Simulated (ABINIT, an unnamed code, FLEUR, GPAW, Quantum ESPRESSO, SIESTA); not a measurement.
One structure in several programs: CrO₂ (P4_2/mnm, 6 atoms in the cell)

Self-consistent single point.

```
CrO2
1.0
    4.45328     0.00000     0.00000
    0.00000     4.45328     0.00000
    0.00000     0.00000     2.94303
Cr O
2 4
Cartesian
  0.00000   0.00000   1.47151
  2.22664   2.22664   0.00000
  0.87845   0.87845   0.00000
  3.57483   3.57483   0.00000
  1.34819   3.10510   1.47151
  3.10510   1.34819   1.47151
```
Moments meant for the start (each program seeds them in its own way; μB, in the order of the atoms Cr Cr O O O O): 3.0 3.0 0.0 0.0 0.0 0.0.

All programs got the same cell, k-point mesh and kind of occupations, and the same starting moments (in the unnamed code's words: kpoints.mp_grid.grid = 5 5 7; magnetization.spin_polarized = true; scf.occupations.method = gaussian; scf.occupations.width = 0.272 eV); potentials, basis and cutoffs are each program's usual ones.

| code | model | pressure (GPa) | largest force (eV/Å) | size of the net moment (μB/atom) | k-points | cutoff |
|---|---|---|---|---|---|---|
| unnamed code | PBE, PAW files | -3.47 | – | 0.67 | 24 | 420 eV |
| FLEUR | PBE, all-electron FLAPW (FLEUR), scalar-relativistic valence | – | 0.175 | 0.67 | 24 | Kmax 4.7 1/bohr |
| ABINIT | PBE, PAW (JTH v2.0 PBE PAW) | -3.38 | 0.122 | 0.67 | 24 | 30 Ha |
| SIESTA | GGA PBE, numerical atomic orbitals TZP, PseudoDojo PBE standard norm-conserving potentials (rewritten from UPF to PSML) | -5.85 | 0.142 | 0.67 | 88 | grid 350 Ry |
| GPAW | PBE, GPAW PAW datasets PBE (gpaw-data 1.0.1) | – | 0.096 | 0.67 | 24 | 900 eV |
| Quantum ESPRESSO | PBE, SSSP 1.1.2 efficiency (PBE) pseudopotentials | -3.23 | 0.127 | 0.67 | 24 | 55 Ry |

A dash marks a value that a program does not give, or that is left out as unsure.

The spread over the programs that give each value: pressure within 2.62 GPa; largest force within 0.079 eV/Å; size of the net moment within 0.00 μB/atom.

The starting cell comes from a database of computed structures (which also holds hypothetical and non-ambient phases and stackings), without a prior relaxation at this level. Its lattice was rescaled by a random factor within 2.5 % of one. On the unnamed code's run: The magnetic order is the one reached from the typed start; others were not searched systematically.

Question: Why do the programs differ, and what cannot be compared?

Answer: Differences of this kind can come from the potentials, where these differ, and from what each basis and cutoff leave unconverged. The valence holds different numbers of electrons (unnamed code 52, FLEUR 52, ABINIT 52, SIESTA 52, GPAW 36, Quantum ESPRESSO 52). The zero of total energies and Fermi levels follows the potentials and each program's conventions, so they are not compared here. SIESTA uses small atom-centred bases, whose incompleteness enters pressures, forces and empty levels differently from a plane-wave cutoff. FLEUR treats all electrons, but the usual bases taken here (sphere radii, linearisation, local orbitals, empty states) were not tested for convergence, so the values are no reference for the others. The unnamed code's pressure is given at a fixed set of plane waves, as the other plane-wave codes print theirs; with its correction for the finite basis it is -3.01 GPa (the shift shows how far the cutoff is from converged). The pressure of GPAW is left out: its cutoff lies under the one at which its stress was checked. Site moments depend on each program's spheres or projections; the total moment of the cell does not. The programs reduce the same mesh by symmetry to different extents, which changes the work and not the result. In the pressure, SIESTA (by 2.47) lies more than 1 GPa from the median of the plane-wave programs.

Keys are those of the unnamed code.
